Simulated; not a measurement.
SbTeI (C2/m, No. 12; cell taken from a computed entry) was calculated with PBE+SOC (plane waves, PAW).

Settings: plane-wave cutoff 520 eV, 10×10×6 k mesh (along the axes of the cell as run), Fermi–Dirac smearing 0.01 eV, PAW data made under PBE.

Cell (relaxed with PBEsol):

```yaml
crystal:
  lattice:
    - [6.88229, -2.10296, 0.08499]
    - [6.88229, 2.10296, 0.08499]
    - [-5.84941, 0.00000, 7.05304]
  atoms:
    - { symbol: Sb, position: [0.13239, 0.13239, 0.74993] }
    - { symbol: Sb, position: [0.86761, 0.86761, 0.25007] }
    - { symbol: Te, position: [0.17478, 0.17478, 0.09666] }
    - { symbol: Te, position: [0.82522, 0.82522, 0.90334] }
    - { symbol: I, position: [0.41976, 0.41976, 0.63380] }
    - { symbol: I, position: [0.58024, 0.58024, 0.36620] }
```

Task: What does this level give for the band gap, smallest direct gap on the k points sampled and direct gap at Γ?

Result: 
- band gap: 0.59 eV (indirect)
- smallest direct gap on the k points sampled: 0.90 eV
- direct gap at Γ: 1.35 eV

Note: cell and atoms aren't relaxed at this level (largest force component 0.18 eV/Å, pressure 2.5 GPa); this cell isn't known to be the ambient phase, and symmetry holds it in the calculation.

It cost very roughly 70 core-minutes of CPU time.
